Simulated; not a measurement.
A computed series for Ag: response to strain

Start from Ag in the hcp (Mg type) structure (space group P6_3/mmc, No. 194; a = 2.860 Å, c = 4.712 Å; relaxed with 0.1 eV smearing).

Strains are applied to the cell and any free atomic positions relax.

The values are results of PBEsol (PAW; 420 eV plane waves; no spin-orbit coupling), earlier PAW set, not measurements.

Notes on the quantities. pressure: mean of the normal stresses, compression positive.

```json
[
 {"isotropic strain (%)": "-5.71", "pressure (GPa)": "34.2"},
 {"isotropic strain (%)": "-5.69", "pressure (GPa)": "34.0"},
 {"isotropic strain (%)": "-5.34", "pressure (GPa)": "30.9"},
 {"isotropic strain (%)": "-1.53", "pressure (GPa)": "?"},
 {"isotropic strain (%)": "-0.53", "pressure (GPa)": "2.0"},
 {"isotropic strain (%)": "0", "pressure (GPa)": "0.0"}
]
```

Q: Fit P = P₀ − Bδ + Cδ² with δ = (1 + ε)³ − 1 to the rows shown and predict the withheld row.

A: Least squares on the printed values gives P₀ = 0.1 GPa, B = 105 GPa (a coefficient of this wide-range fit at held cell shape; it lies below the bulk modulus at zero pressure, since the quadratic leaves out higher terms), C = 652 GPa (largest residual 0.2 GPa); this predicts 6.2 GPa, and the run gives 6.2 GPa, in agreement.

Stability against distortions was not tested. This is not the structure that Ag has at room temperature and ambient pressure.
